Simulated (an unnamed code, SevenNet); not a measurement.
For SrSnO₃ (I4/mcm, No. 140, 10 atoms in the cell; start mp-12867; a measured phase of this formula has another space group), the machine-learned potential SevenNet-l3i5 (trained on PBE and PBE+U data) gives:

```
Item                  Result
-------------------  -------
lattice constant a   5.744 Å
lattice parameter c  8.343 Å
```

Q: What does r²SCAN-D4 (plane waves, PAW; the unnamed code) give for the same quantities?

A: 
- lattice constant a: 5.662 Å (shrinks by 1.4 %)
- lattice parameter c: 8.213 Å (shrinks by 1.6 %)

Changes are worked out from the printed values.

Unless a cell is named, each level is at its own relaxed cell (SevenNet-l3i5 13.76, r²SCAN-D4 13.17 Å³/atom).

Caveats: the relaxation could not lower the start's symmetry, so the cell can be a saddle point above a distorted one (SevenNet-l3i5, r²SCAN-D4). The unnamed code's density-functional and Hartree–Fock values are scalar-relativistic unless marked +SOC, with PAW data made under PBE.

A start named mp-… is a Materials Project structure, which need not be a measured phase.
